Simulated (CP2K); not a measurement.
**Input and output of a self-consistent single point for Hf2S (P6_3/mmc, 6 atoms in the cell) (CP2K)**

Method: LDA (Pade form), GPW, DZVP-MOLOPT-SR-GTH basis, GTH-PADE potentials (GTH_POTENTIALS) in CP2K.

Input as run:

```
&GLOBAL
  PROJECT bulk
  RUN_TYPE ENERGY_FORCE
  PRINT_LEVEL MEDIUM
&END GLOBAL
&FORCE_EVAL
  METHOD Quickstep
  STRESS_TENSOR ANALYTICAL
  &DFT
    BASIS_SET_FILE_NAME BASIS_MOLOPT
    POTENTIAL_FILE_NAME GTH_POTENTIALS
    &QS
      METHOD GPW
      EPS_DEFAULT 1E-11
    &END QS
    &MGRID
      CUTOFF 500
      REL_CUTOFF 40
      NGRIDS 5
    &END MGRID
    &SCF
      SCF_GUESS ATOMIC
      EPS_SCF 1E-6
      MAX_SCF 100
      ADDED_MOS 11
      &DIAGONALIZATION
        ALGORITHM STANDARD
      &END DIAGONALIZATION
      &MIXING
        METHOD BROYDEN_MIXING
        ALPHA 0.2
        NBUFFER 8
      &END MIXING
      &SMEAR ON
        METHOD FERMI_DIRAC
        ELECTRONIC_TEMPERATURE [K] 580.23
      &END SMEAR
    &END SCF
    &KPOINTS
      SCHEME MONKHORST-PACK 8 8 2
      GAMMA_CENTERED T
    &END KPOINTS
    &XC
      &XC_FUNCTIONAL PADE
      &END XC_FUNCTIONAL
    &END XC
    &PRINT
      &MO
        EIGENVALUES T
        OCCUPATION_NUMBERS T
        NDIGITS 8
        FILENAME mo
        &EACH
          QS_SCF 0
        &END EACH
        ADD_LAST NUMERIC
      &END MO
      &MULLIKEN ON
      &END MULLIKEN
    &END PRINT
  &END DFT
  &SUBSYS
    &CELL
      A 3.32365600 0.00000000 0.00000000
      B -1.66182800 2.87837100 0.00000000
      C 0.00000000 0.00000000 11.54164900
      PERIODIC XYZ
    &END CELL
    &COORD
      Hf       1.66182966     0.95945604    10.38529119
      Hf      -0.00000166     1.91891496     1.15635781
      Hf      -0.00000166     1.91891496     4.61446669
      Hf       1.66182966     0.95945604     6.92718231
      S        0.00000000     0.00000000     8.65623675
      S        0.00000000     0.00000000     2.88541225
    &END COORD
    &KIND Hf
      BASIS_SET DZVP-MOLOPT-SR-GTH-q12
      POTENTIAL GTH-PADE-q12
    &END KIND
    &KIND S
      BASIS_SET DZVP-MOLOPT-SR-GTH-q6
      POTENTIAL GTH-PADE-q6
    &END KIND
  &END SUBSYS
  &PRINT
    &FORCES ON
    &END FORCES
    &STRESS_TENSOR ON
    &END STRESS_TENSOR
  &END PRINT
&END FORCE_EVAL
```

Log, with long lists cut:

```
 GLOBAL| Method name                                                        CP2K
 GLOBAL| Project name                                                       bulk
 GLOBAL| Run type                                                   ENERGY_FORCE

 CELL| Volume [angstrom^3]:                                           110.415667
 CELL| Vector a [angstrom]:       3.324     0.000     0.000   |a| =     3.323656
 CELL| Vector b [angstrom]:      -1.662     2.878     0.000   |b| =     3.323656
 CELL| Vector c [angstrom]:       0.000     0.000    11.542   |c| =    11.541649
 CELL| Angle (b,c), alpha [degree]:                                    90.000000
 CELL| Angle (a,c), beta  [degree]:                                    90.000000
 CELL| Angle (a,b), gamma [degree]:                                   119.999996
 CELL| Numerically orthorhombic:                                              NO
 CELL| Periodicity                                                           XYZ

 DFT| Spin restricted Kohn-Sham (RKS) calculation                            RKS
 DFT| Multiplicity                                                             1
 DFT| Number of spin states                                                    1
 DFT| Charge                                                                   0
 DFT| XC density smoothing                                                  NONE
 DFT| XC derivatives                                                          PW

 QS| Method:                                                                 GPW
 QS| Density plane wave grid type                        NON-SPHERICAL FULLSPACE
 QS| Number of grid levels:                                                    5
 QS| Density cutoff [a.u.]:                                                250.0
 QS| Multi grid cutoff [a.u.]: 1) grid level                               250.0
   [... lines left out ...]
 BRILLOUIN| Wavefunction type                                            COMPLEX
 BRILLOUIN| List of Kpoints [2 Pi/Bohr]                                       68
 BRILLOUIN| Number           Weight            X              Y              Z
 BRILLOUIN|     1           0.01562       -0.37500       -0.37500        0.00000
 BRILLOUIN|     2           0.01562       -0.37500       -0.37500        0.50000
 BRILLOUIN|     3           0.01562       -0.37500       -0.25000        0.00000
   [... 65 lines left out ...]
 *******************************************************************************

 Extrapolation method: initial_guess

 Re-scaling the density matrix to get the right number of electrons
                  # Electrons              Trace(P)               Scaling factor
                           60                60.000                        1.000

 Number of electrons:                                                         60
 Number of occupied orbitals:                                                 30
 Number of molecular orbitals:                                                41

 Number of orbital functions:                                                130
 Number of independent orbital functions:                                    130
 SCF WAVEFUNCTION OPTIMIZATION

  Step     Update method      Time    Convergence         Total energy    Change
     1 NoMix/Diag. 0.20E+00      -     1.09049671      -220.4585248971 -2.20E+02
     2 Broy./Diag. 0.20E+00      -     0.05112805      -217.1138014028  3.34E+00
     3 Broy./Diag. 0.20E+00      -     0.11487246      -218.3973199128 -1.28E+00
     4 Broy./Diag. 0.20E+00      -     0.01985761      -218.9114354889 -5.14E-01
     5 Broy./Diag. 0.20E+00      -     0.00374487      -219.0581562552 -1.47E-01
     6 Broy./Diag. 0.20E+00      -     0.00311130      -219.0457228965  1.24E-02
     7 Broy./Diag. 0.20E+00      -     0.00035299      -219.0253143568  2.04E-02
     8 Broy./Diag. 0.20E+00      -     0.00073105      -219.0129164684  1.24E-02
     9 Broy./Diag. 0.20E+00      -     0.00001506      -219.0100092980  2.91E-03
    10 Broy./Diag. 0.20E+00      -     0.00003994      -219.0104909169 -4.82E-04
    11 Broy./Diag. 0.20E+00      -     0.00000151      -219.0107314847 -2.41E-04
    12 Broy./Diag. 0.20E+00      -     0.00000135      -219.0107221514  9.33E-06
    13 Broy./Diag. 0.20E+00      -     0.00000014      -219.0107146428  7.51E-06
  *** SCF run converged in    13 steps ***

  Electronic density on regular grids:        -59.9999999999        0.0000000001
  Core density on regular grids:               59.9999999992       -0.0000000008
  Total charge density on r-space grids:       -0.0000000007
  Total charge density g-space grids:          -0.0000000007

  Overlap energy of the core charge distribution:               0.00000000066302
  Self energy of the core charge distribution:               -338.51375012865378
  Core Hamiltonian energy:                                     74.20234816918804
  Hartree energy:                                              74.14085376632845
  Exchange-correlation energy:                                -28.83937850865148
  Electronic entropic energy:                                  -0.00078794181420
  Fermi energy:                                                 0.40509958801602

  Total energy:                                              -219.01071464284868
  Total energy (extrapolated to T->0):                       -219.01032067194157

                     Mulliken Population Analysis

 #  Atom  Element  Kind  Atomic population                           Net charge
       1     Hf       1         11.875807                              0.124193
       2     Hf       1         11.875807                              0.124193
       3     Hf       1         11.875807                              0.124193
       4     Hf       1         11.875807                              0.124193
       5     S        2          6.248386                             -0.248386
       6     S        2          6.248386                             -0.248386
 # Total charge                             60.000000                  0.000000

 ENERGY| Total FORCE_EVAL ( QS ) energy [hartree]           -219.010714842022111

 FORCES| Atomic forces [hartree/bohr]
 FORCES|   Atom     x               y               z               |f|
 FORCES|      1 -3.78384079E-07  2.13095319E-07  1.37510018E-03   1.37510025E-03
 FORCES|      2  3.78384304E-07 -2.11874963E-07 -1.37510365E-03   1.37510372E-03
 FORCES|      3  3.78384479E-07 -2.15087661E-07  1.37510411E-03   1.37510418E-03
 FORCES|      4 -3.78384067E-07  2.14841104E-07 -1.37510488E-03   1.37510495E-03
 FORCES|      5  2.02399602E-07 -1.30945672E-07  6.08067129E-09   2.41141748E-07
 FORCES|      6 -2.02399614E-07  1.29971157E-07 -1.84289968E-09   2.40544178E-07
 FORCES| Sum     6.25253073E-13 -7.16238083E-13  5.70624430E-13
 FORCES| Total atomic force                                       1.10885104E-12

 STRESS| Analytical stress tensor [bar]
 STRESS|                        x                   y                   z
 STRESS|      x       -5.77445959846E+04  -1.12392993482E+00  -2.22292505751E-08
 STRESS|      y       -1.12392993482E+00  -5.77461073240E+04  -9.57377569783E-03
 STRESS|      z       -2.22292505751E-08  -9.57377569783E-03  -4.77749220538E+04
 STRESS| 1/3 Trace                                            -5.44218751208E+04
```

The run converged in 13 iterations.

The starting cell comes from a database of computed structures (which also holds hypothetical and non-ambient phases and stackings), without a prior relaxation at this level. Its lattice was rescaled by a random factor within 2.5 % of one. Values carry the incompleteness of an atom-centred basis. With a pressure of about -5 GPa the cell is away from its equilibrium volume at this level.

Cost on one core of a shared machine: roughly 4 min.
